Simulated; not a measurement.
By PBEsol, the system below comes out a metal.

A figure of merit of an interconnect metal is its ballistic conductance per area.

Data:

```yaml
crystal:
  lattice:
    - [2.71106, 0.00000, 0.00000]
    - [-1.35553, 2.34785, 0.00000]
    - [0.00000, 0.00000, 8.93885]
  atoms:
    - { symbol: Re, position: [0.00000, 0.00000, 0.00000] }
    - { symbol: Re, position: [0.00000, 0.00000, 0.50000] }
    - { symbol: Re, position: [0.33333, 0.66667, 0.25000] }
    - { symbol: Re, position: [0.66667, 0.33333, 0.75000] }
```

Space group of this cell: P6_3/mmc. It is rhenium in a hypothetical double-hcp (ABAC) stacking, not the metal's ordinary hcp form. The cell is strained (lengths across the current scaled by 0.98, ions clamped); by PBEsol its mean pressure is 9.4 GPa.

The current flows along the normal of the first two printed cell vectors, the (001) (indices of the unstrained crystal) plane of the conventional cell. No spin-orbit coupling; the value is a mean over 0.1 eV about the Fermi level.

Task: Compute, with PBEsol, the ballistic conductance per area.

Result: 1.1 × 10¹⁵ S/m² for both spins.
